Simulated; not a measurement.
Consider TiO₂ in the rutile structure (space group P4_2/mnm, No. 136; a = 4.6434 Å, c = 2.9638 Å). Axes: x, y, z lie along a, b, c of the conventional cell.

Computed with PBE (PAW; 420 eV plane waves; spin-orbit coupling left out).

Base values:

The width of the top valence band comes out as 1.56 eV and the valence-band top at Γ is 0.00, -0.43, -0.43 eV. The band gap is 1.86 eV and the electron mass comes out as 0.58 mₑ along c, 1.2 mₑ across (at Γ).

Now apply this change: the cell is stretched by 3.00 % along z with no lateral relaxation, atoms relaxed at fixed cell.

Q: Estimate the effect on the width of the top valence band.

A: The width of the top valence band decreases by 0.03 eV to 1.53 eV.

Q: Predict the new valence-band top at Γ.

A: The valence-band top at Γ (three highest levels, from the VBM) changes from 0.00, -0.43, -0.43 eV to 0.00, -0.42, -0.42 eV.

Q: How does this affect the band gap?

A: The band gap falls by 0.09 eV (1.86 eV → 1.77 eV).

Q: How does this affect the stress?

A: The stress (xx, yy, zz, yz, xz, xy; compression positive) comes out as (-4.22, -4.22, -12.89, 0.00, 0.00, 0.00) GPa.

Q: How does this affect the electron mass?

A: The electron mass changes from 0.58 mₑ along c, 1.2 mₑ across (at Γ) to 0.63 mₑ along z, 1.2 mₑ across (at Γ).

The cells carry an imposed strain or load. Masses are band curvatures over ±0.01 Å⁻¹ around the edge. Whether these cells are dynamically stable was not tested. All final runs are without spin polarisation.
